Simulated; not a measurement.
KCl (Fm-3m), PBEsol, rigid bands: N_v = 4.42e20 cm⁻³ at 300 K and a hole conductivity mass of 3.48 mₑ.

Q: For 1e17 holes per cm³ at 300 K, place the Fermi level, estimate the Seebeck coefficient of a parabolic band with constant τ, and give mobility and conductivity for τ = 10 fs.

A: The level lies k_BT ln(N_v/p) = 0.217 eV above the valence-band maximum. S ≈ +(k_B/e)[ln(N_v/p) + 5/2] = 939 μV/K, against 937 μV/K from the full bands (mean over directions). μ = eτ/m = 5.05 cm²/(V·s) and σ = peμ = 0.0810 S/cm. τ is assumed, not computed.

Band transport and this doping are assumed; polarons and phonon drag are left out. Spin-orbit coupling is left out; where it splits the top of the valence band, N_v and the p-type Seebeck coefficient come out somewhat high without it.
